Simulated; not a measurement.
CoPtO2, pressure series

The reference is CoPtO2 (space group R-3m, No. 166; a = 2.809 Å, c = 17.711 Å (hexagonal axes); non-magnetic).

Cell and atoms are relaxed at each pressure.

All numbers come from PBEsol, no spin-orbit coupling.

```json
[
 {"case": "base", "c/a ratio": "6.305", "lattice parameter a": "280.9 pm"},
 {"case": "pressure −2 GPa", "c/a ratio": "6.293", "lattice parameter a": "281.8 pm"},
 {"case": "pressure −1 GPa", "c/a ratio": "6.299", "lattice parameter a": "281.4 pm"},
 {"case": "pressure 0.3 GPa", "c/a ratio": "6.306", "lattice parameter a": "280.8 pm"},
 {"case": "pressure 0.7 GPa", "c/a ratio": "6.309", "lattice parameter a": "280.6 pm"},
 {"case": "pressure 1.5 GPa", "c/a ratio": "6.313", "lattice parameter a": "280.3 pm"},
 {"case": "pressure 3 GPa", "c/a ratio": "6.322", "lattice parameter a": "279.6 pm"},
 {"case": "pressure 5 GPa", "c/a ratio": "…", "lattice parameter a": "…"},
 {"case": "pressure 7.5 GPa", "c/a ratio": "6.346", "lattice parameter a": "277.8 pm"},
 {"case": "pressure 10 GPa", "c/a ratio": "6.358", "lattice parameter a": "276.8 pm"}
]
```

### Question
Fill in the withheld entries from the trend.

### Answer

- pressure 5 GPa, c/a ratio: 6.333
- pressure 5 GPa, lattice parameter a: 278.8 pm

Load acts through the strain it causes; cell and atoms are relaxed under it. No phonon test of stability was made. Competing high-pressure phases were not computed. Seeded moments were not kept for the base. No Hubbard U is applied and the magnetic state is the run's own (CoPtO2 not spin-polarised; CoPtO2 non-magnetic); small cells can't hold the antiferromagnetic order that many such compounds have, so gaps and moments can be off. The base started in P1 and relaxed to R-3m at this level. All final runs are without spin polarisation. An odd electron count without spin: CoPtO2.
